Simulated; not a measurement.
How far PBE and r2SCAN part for SnO2, strain tensor (xx, yy, zz, yz, xz, xy) = (+1.28, −0.57, −0.89, +1.22, −0.73, +0.69) %

The parent structure is SnO₂ in the rutile structure (space group P4_2/mnm, No. 136; a = 4.828 Å, c = 3.238 Å). Axes: x, y, z lie along a, b, c of the conventional cell.

(Cell as relaxed with PBE.)

Levels (PAW): PBE (420 eV, no spin-orbit coupling); r2SCAN (500 eV, no SOC).

Each level relaxes its own structure.

```csv
base,PBE,r2SCAN
volume per atom,12.58 Å³,12.09 Å³
lattice parameter a,4.828 Å,4.760 Å
```

Now apply this change: the symmetric strain tensor [0.0128 0.0069 -0.0073; 0.0069 -0.0057 0.0122; -0.0073 0.0122 -0.0089]; the atoms relax in the strained cell.

```tsv
quantity	PBE	r2SCAN
energy relative to the base (free energy F)	+5.4 meV/atom	[?]
shortest interatomic distance	2.060 Å	[?]
largest internal atomic displacement	0.027 Å	[?]
pressure (mean of the normal stresses, compression positive)	8.6 kbar	[?]
```

Given the PBE results, estimate those of r2SCAN.


- energy relative to the base (free energy F), r2SCAN: +6.0 meV/atom
- shortest interatomic distance, r2SCAN: 2.038 Å
- largest internal atomic displacement, r2SCAN: 0.026 Å
- pressure (mean of the normal stresses, compression positive), r2SCAN: 9.4 kbar

PBE's energy relative to the base lies 0.6 meV/atom below r2SCAN's; PBE's shortest interatomic distance lies 0.022 Å above r2SCAN's (1.1 %); PBE's pressure lies 0.8 kbar below r2SCAN's. Neither level is exact; r2SCAN is the comparison here, not a measurement.

Whether these cells are dynamically stable was not tested.
